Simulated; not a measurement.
A structure of tetragonal HfO2 with Ta and N, 48 sites off equilibrium:

```yaml
crystal:
  lattice:
    - [7.20873, 7.20873, 0.00000]
    - [-7.20873, 7.20873, 0.00000]
    - [0.00000, 0.00000, 5.26406]
  atoms:
    - { symbol: Ta, position: [0.24204, 0.49204, 0.49809] }
    - { symbol: Hf, position: [0.49873, 0.74872, 0.50689] }
    - { symbol: Hf, position: [0.24851, 0.00165, 0.50241] }
    - { symbol: Hf, position: [0.50058, 0.24901, 0.49412] }
    - { symbol: Hf, position: [0.75165, 0.49851, 0.50241] }
    - { symbol: Hf, position: [0.99902, 0.75058, 0.49412] }
    - { symbol: Hf, position: [0.74940, 0.99940, 0.50076] }
    - { symbol: Hf, position: [0.00026, 0.25026, 0.49635] }
    - { symbol: Hf, position: [0.99986, 0.49669, 0.00412] }
    - { symbol: Hf, position: [0.25016, 0.75363, 0.00120] }
    - { symbol: Hf, position: [0.99898, 0.99911, 0.00017] }
    - { symbol: Hf, position: [0.24669, 0.24986, 0.00412] }
    - { symbol: Hf, position: [0.50363, 0.50016, 0.00120] }
    - { symbol: Hf, position: [0.74981, 0.74835, 0.99891] }
    - { symbol: Hf, position: [0.49835, 0.99981, 0.99891] }
    - { symbol: Hf, position: [0.74911, 0.24898, 0.00017] }
    - { symbol: N, position: [0.13020, 0.38020, 0.30133] }
    - { symbol: O, position: [0.36683, 0.61683, 0.33208] }
    - { symbol: O, position: [0.12617, 0.87677, 0.30848] }
    - { symbol: O, position: [0.37398, 0.12271, 0.30900] }
    - { symbol: O, position: [0.62677, 0.37617, 0.30848] }
    - { symbol: O, position: [0.87271, 0.62398, 0.30900] }
    - { symbol: O, position: [0.62511, 0.87511, 0.31387] }
    - { symbol: O, position: [0.87417, 0.12417, 0.30914] }
    - { symbol: O, position: [0.12805, 0.37805, 0.79909] }
    - { symbol: O, position: [0.38413, 0.63413, 0.83000] }
    - { symbol: O, position: [0.12272, 0.87326, 0.80621] }
    - { symbol: O, position: [0.37695, 0.12996, 0.80919] }
    - { symbol: O, position: [0.62326, 0.37272, 0.80621] }
    - { symbol: O, position: [0.87996, 0.62695, 0.80919] }
    - { symbol: O, position: [0.62349, 0.87349, 0.81207] }
    - { symbol: O, position: [0.87399, 0.12399, 0.81111] }
    - { symbol: O, position: [0.11879, 0.63233, 0.17661] }
    - { symbol: O, position: [0.37800, 0.87105, 0.19606] }
    - { symbol: O, position: [0.12347, 0.12423, 0.19409] }
    - { symbol: O, position: [0.38233, 0.36879, 0.17661] }
    - { symbol: O, position: [0.62105, 0.62800, 0.19606] }
    - { symbol: O, position: [0.87639, 0.87263, 0.19155] }
    - { symbol: O, position: [0.62263, 0.12639, 0.19155] }
    - { symbol: O, position: [0.87423, 0.37347, 0.19409] }
    - { symbol: O, position: [0.13276, 0.62262, 0.67278] }
    - { symbol: O, position: [0.37452, 0.87902, 0.69425] }
    - { symbol: O, position: [0.12446, 0.12582, 0.69535] }
    - { symbol: O, position: [0.37262, 0.38276, 0.67278] }
    - { symbol: O, position: [0.62902, 0.62452, 0.69425] }
    - { symbol: O, position: [0.87399, 0.87466, 0.69011] }
    - { symbol: O, position: [0.62466, 0.12399, 0.69011] }
    - { symbol: O, position: [0.87582, 0.37446, 0.69535] }
```

The numbers are results of PBE (plane waves to 420 eV, PAW), not measurements. No spin–orbit coupling; the runs are not spin-polarised. Its k-point mesh 2×2×4, Fermi–Dirac width 0.01 eV.

### Question
What forces act on the atoms (eV/Å, in the order given), and what is the pressure?

### Answer
```
atom      Fx      Fy      Fz
----  ------  ------  ------
Ta1    0.000  -0.413  -0.494
Hf2    0.000  -0.139   0.023
Hf3   -0.002   0.003   0.025
Hf4   -0.123  -0.025  -0.004
Hf5    0.002   0.003   0.025
Hf6    0.123  -0.025  -0.004
Hf7    0.000   0.011   0.046
Hf8    0.000   0.578  -0.209
Hf9    0.385   0.104   0.163
Hf10   0.126  -0.130   0.012
Hf11  -0.040   0.003  -0.029
Hf12  -0.385   0.104   0.163
Hf13  -0.126  -0.130   0.012
Hf14   0.041  -0.003   0.074
Hf15  -0.041  -0.003   0.074
Hf16   0.040   0.003  -0.029
N17    0.000   0.007   0.117
O18    0.000   0.039  -0.082
O19   -0.040   0.017  -0.088
O20    0.032  -0.042  -0.086
O21    0.040   0.017  -0.088
O22   -0.032  -0.042  -0.086
O23    0.000  -0.018  -0.102
O24    0.000  -0.102  -0.122
O25    0.000   0.073  -0.105
O26    0.000   0.085  -0.096
O27    0.009   0.009  -0.117
O28    0.029   0.004  -0.128
O29   -0.009   0.009  -0.117
O30   -0.029   0.004  -0.128
O31    0.000  -0.014  -0.080
O32    0.000  -0.042  -0.053
O33   -0.164   0.144   0.137
O34    0.003  -0.011   0.123
O35    0.061  -0.108   0.058
O36    0.164   0.144   0.137
O37   -0.003  -0.011   0.123
O38    0.044  -0.018   0.072
O39   -0.044  -0.018   0.072
O40   -0.061  -0.108   0.058
O41    0.024   0.007   0.077
O42   -0.028   0.025   0.087
O43    0.046  -0.017   0.114
O44   -0.024   0.007   0.077
O45    0.028   0.025   0.087
O46   -0.010   0.006   0.088
O47    0.010   0.006   0.088
O48   -0.046  -0.017   0.114
```

Pressure: 0.49 GPa.
